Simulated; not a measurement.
NbSi2: Si → Re

Start from NbSi$_{2}$ (space group P6_422, No. 181; a = 4.810 Å, c = 6.618 Å).

One thing is altered: every Si is replaced by Re; the structure is relaxed again.

Method: PBE (PAW, no spin-orbit coupling), earlier PAW set. k-mesh 11×11×7 (Γ-centred); smearing 0.05 eV (Fermi–Dirac).

The volume per atom goes up by 1.55 Å³ to 16.29 Å³ and the lattice parameter a increases by 0.147 Å, from 4.810 Å to 4.957 Å. The c/a ratio grows by 0.014 (1.376 → 1.390) and the shortest interatomic distance increases by 0.118 Å, from 2.575 Å to 2.693 Å. The band gap stays zero.

Final structure:

```
CELL_PARAMETERS angstrom
      4.95704     0.00000     0.00000
     -2.47852     4.29292     0.00000
      0.00000     0.00000     6.88786
ATOMIC_POSITIONS crystal
  Nb 0.50000 0.50000 0.66667
  Nb 0.00000 0.50000 0.33333
  Nb 0.50000 0.00000 0.00000
  Re 0.65535 0.82767 0.33333
  Re 0.82767 0.65535 0.00000
  Re 0.17233 0.82767 0.66667
  Re 0.34465 0.17233 0.33333
  Re 0.17233 0.34465 0.00000
  Re 0.82767 0.17233 0.66667
```

Cost of the whole job for the changed cell (relaxation, final SCF and bands): roughly 6 core-minutes.

Stability against distortions was not tested. As relaxed here, NbRe2 is a hypothetical phase, not in the database extracts checked. The final runs are not spin-polarised. An odd electron count without spin: NbRe2 and NbSi2.
